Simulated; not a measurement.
We consider Cs2O (R-3m, No. 166), described by PBE-D3(BJ) (plane waves, PAW).

Run with plane-wave cutoff 500 eV, scalar-relativistic PAW data made under PBE.

Computed at the level's own relaxed cell.

Problem. What does this level give for the volume per atom, lattice constant a and c axis length?

Solution. 
- volume per atom: 33.80 Å³/atom
- lattice constant a: 4.184 Å
- c axis length: 20.069 Å

Spin–orbit coupling is not included.

Static lattice: no zero-point or thermal effects.

Computing time: about 50 core-seconds (a rough figure).
